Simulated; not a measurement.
**SnO: pressure series**

The reference is SnO (space group P4/nmm, No. 129; a = 3.770 Å, c = 4.560 Å; layered, stacked along the Cartesian z axis).

Cell and atoms are relaxed at each pressure.

All numbers come from an electronic-structure code, PBEsol-D3(BJ), PAW, cutoff 420 eV, without spin-orbit coupling.

Candidates:
(a) pressure 7.5 GPa
(b) pressure 5 GPa
(c) pressure 1.5 GPa
(d) pressure 0.7 GPa
(e) pressure −1 GPa

Before the change:

The c/a ratio is 1.209.

### Question
Order them by c/a ratio, lowest first.

### Answer
(a) pressure 7.5 GPa (1.162), (b) pressure 5 GPa (1.173), (c) pressure 1.5 GPa (1.195), (d) pressure 0.7 GPa (1.202), (e) pressure −1 GPa (1.223)

Load acts through the strain it causes; cell and atoms are relaxed under it. Whether these cells are dynamically stable was not tested. Competing high-pressure phases were not computed. The final runs are not spin-polarised.
